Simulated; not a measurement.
An input (Kohn–Sham DFT with the PBE functional, run with PAW and 420 eV plane waves, no spin-orbit coupling):

Input:
```yaml
crystal:
  lattice:
    - [4.0532152698, 0, 0]
    - [0, 4.0532152698, 0]
    - [0, 0, 3.9518848881]
  atoms:
    - { symbol: Tl, position: [0, 0, 0] }
    - { symbol: Br, position: [0.5, 0.5, 0.5] }
basis: { ecutwfc: 420, ecutrho_ratio: 4, xc_grid: 2, fft_grid_basis: typed }
kpoints: { mp_grid: { grid: [8, 8, 8] } }
hamiltonian:
  xc: pbe
  dispersion: none
  pseudopotentials: { kind: paw }
scf: { occupations: { method: fermi_dirac, width: 0.05 }, convergence: { dr2_threshold: 0.0000000002 } }
relax: { f_tol: 0.005, max_steps: 50 }
output: { forces: true, stress: true }
checkpoint: { write: state.ck, write_every: 1000 }
```

Problem. Which symmetry and how many k-points will the program report, and about how many plane waves at Γ?

Solution. Space group P4/mmm (ITA 123) with 16 operations, k-points 75 of 512, and 1285 plane waves at Γ.

Problem. And the final pressure?

Solution. 0.52 GPa (compression positive).

The cells carry an imposed strain or load. Stability against distortions was not tested. The cell was made from TlBr in the CsCl type structure (space group Pm-3m, No. 221) by this change: uniaxial strain ε_zz = −2.50 %.
